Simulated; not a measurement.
**Molecular dynamics of Li3OCl, 700 K**

System: Li3OCl (antiperovskite; a metastable compound), cell Li81Cl27O27, with the crystal as the starting point [in the run: it stayed crystalline; mean temperature 721 K (target 700 K); density 1.92 g/cm³, volume +5 % from the start crystal's].

These are PBE (plane waves, PAW) values and carry that method's errors.

| Property | Value |
|---|---|
| number of atoms | 135 |
| time step | 1.5 fs; target pressure 0 GPa |
| sampled time | 1.6 ps (NVE); in preparation the cell's shape was held |
| plane-wave cutoff | 420 eV |
| k-points | Γ only |
| Fermi-Dirac width | 0.060 eV |
| spin | not polarised; no spin-orbit coupling |

- mean temperature: 721 ± 1 K
- mean pressure: 0.25 ± 0.02 GPa
- volume per atom: 12.5 Å³
- density: 1.92 g/cm³
- first peak of g(Cl-Cl): 3.94 Å, height 3.1
- first peak of g(Cl-Li): 2.72 Å, height 3.5
- first peak of g(Cl-O): 3.41 Å, height 7.4
- first peak of g(Li-Li): 2.79 Å, height 3.2
- first peak of g(Li-O): 1.94 Å, height 6.9
- first minimum of g(Li-O): near 3.0 Å (within a stretch where g is nil)
- first peak of g(O-O): 3.93 Å, height 4.2
- coordination of Li (bonds up to Li-O 3.02 Å): 2.00 (2-fold 100 %)
- coordination of O (bonds up to Li-O 3.02 Å): 6.00 (6-fold 100 %)
- Li-O-Li angle: mean 106°, spread 32°, most frequent near 88°
- O-Li-O angle: mean 164°, spread 8°, most frequent near 166°
- state: no diffusion is seen within 1.6 ps, and the crystal keeps its order
- mean vibrational (phonon) frequency: 8.8 THz
- list of vibrational (phonon) peaks (above a quarter of the tallest; of peaks within two resolution widths the taller alone): 4.1, 7.2, 9.9 THz (resolution 1.2 THz)

Preparation at the same level, by Langevin dynamics: warm 0.06 ps with the thermostat going from 1400 K to 700 K; settle 0.39 ps at 700 K, volume free; hold 0.09 ps at 700 K. A crystal that survives a few picoseconds in a small periodic cell needn't be the stable phase at this temperature. Nuclei are classical, so zero-point motion is missing. On the run's last frame a denser k-mesh moved the forces by 0.002 eV/Å rms, the static pressure by -0.05 GPa and the free energy by -1 meV/atom, which is about how far such values are converged. Warnings of the run: stress scf threshold loose, symmetry auto disabled.

Averages come from a short run of a small periodic cell.
